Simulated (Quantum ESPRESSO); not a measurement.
Input and output of a self-consistent single point for a (100) slab of ZrO2 (cut from a parent of space group no. 225; 6 atoms in the cell) (Quantum ESPRESSO).

Level of theory: PBE, PseudoDojo stringent norm-conserving (PBE) pseudopotentials (plane waves; Quantum ESPRESSO).

The change in words: lattice scaled in the plane by 0.98. Reference geometry:
```yaml
crystal:
  lattice:
    - [3.51686, 0.00000, 0.00000]
    - [-3.51686, 3.51686, 0.00000]
    - [0.00000, 0.00000, 15.81760]
  atoms:
    - { symbol: O, position: [0.50000, 0.50000, 0.37932] }
    - { symbol: O, position: [0.50000, 0.00000, 0.37932] }
    - { symbol: O, position: [0.50000, 0.00000, 0.54023] }
    - { symbol: O, position: [0.50000, 0.50000, 0.54023] }
    - { symbol: Zr, position: [0.00000, 0.00000, 0.62068] }
    - { symbol: Zr, position: [0.00000, 0.50000, 0.45977] }
```

Reference input (self-consistent single point, DFT, PBE, plane waves, PseudoDojo stringent norm-conserving (PBE) pseudopotentials): ecutwfc = 95 Ry; occupations = smearing; smearing = fermi-dirac; degauss = 0.0036749 Ry; potentials = {O: O.upf, Zr: Zr.upf}; K_POINTS = automatic 11 11 1 0 0 0; conv_thr = 1e-10 Ry; mixing_beta = 0.4. This run's input differs from it in these lines:

```diff
@@ -25,4 +25,4 @@
 CELL_PARAMETERS angstrom
-   3.5168560000     0.0000000000     0.0000000000
-  -3.5168560000     3.5168560000     0.0000000000
+   3.4465190000     0.0000000000     0.0000000000
+  -3.4465190000     3.4465190000     0.0000000000
    0.0000000000     0.0000000000    15.8176000000
```

The program printed (abridged):

```
     Self-consistent Calculation

     iteration #  1     ecut=    95.00 Ry     beta= 0.40

     total energy              =    -331.42516537 Ry
     estimated scf accuracy    <       8.08310984 Ry

     iteration #  2     ecut=    95.00 Ry     beta= 0.40

     total energy              =    -322.57509048 Ry
     estimated scf accuracy    <     308.83416702 Ry

     iteration #  3     ecut=    95.00 Ry     beta= 0.40

     total energy              =    -335.11502370 Ry
     estimated scf accuracy    <       0.51717178 Ry

   [... 23 blocks of this kind left out ...]

     iteration # 27     ecut=    95.00 Ry     beta= 0.40

     total energy              =    -335.29509983 Ry
     estimated scf accuracy    <          4.6E-10 Ry

     iteration # 28     ecut=    95.00 Ry     beta= 0.40
     End of self-consistent calculation

     the Fermi energy is     0.4137 ev

!    total energy              =    -335.29509983 Ry
     estimated scf accuracy    <          1.6E-11 Ry
     smearing contrib. (-TS)   =      -0.00339497 Ry
     internal energy E=F+TS    =    -335.29170486 Ry

     convergence has been achieved in  28 iterations

     Forces acting on atoms (cartesian axes, Ry/au):

     atom    1 type  1   force =     0.00000000    0.00000000    0.03207615
     atom    2 type  1   force =     0.00000000    0.00000000    0.03207615
     atom    3 type  1   force =     0.00000000    0.00000000    0.13189654
     atom    4 type  1   force =     0.00000000    0.00000000    0.13189654
     atom    5 type  2   force =     0.00000000    0.00000000   -0.11003644
     atom    6 type  2   force =     0.00000000    0.00000000   -0.21790893

     Total force =     0.310553     Total SCF correction =     0.000014

          total   stress  (Ry/bohr**3)                   (kbar)     P=       25.63
   0.00028453   0.00000000   0.00000000           41.86        0.00        0.00
   0.00000000   0.00028453   0.00000000            0.00       41.86        0.00
   0.00000000   0.00000000  -0.00004638            0.00        0.00       -6.82

   JOB DONE.
```

The run converged in 28 iterations. Against the reference run the free energy rises by 18.5 meV/atom and the largest force goes from 5.668 to 5.603 eV/Å.

The starting cell comes from a database of computed structures (which also holds hypothetical and non-ambient phases and stackings), without a prior relaxation at this level. The slab is cut from that crystal, and its faces are unrelaxed. Its lattice was rescaled in the plane by a random factor within 2.5 % of one. For this run, on top of that: lattice scaled in the plane by 0.98. Spin polarisation is off, though cut faces can carry moments; the slab shows no gap. The two faces of this cut differ, and no dipole correction was used. Forces in this geometry exceed 1 eV/Å.

Cost on one core of a shared machine: roughly 10 min.
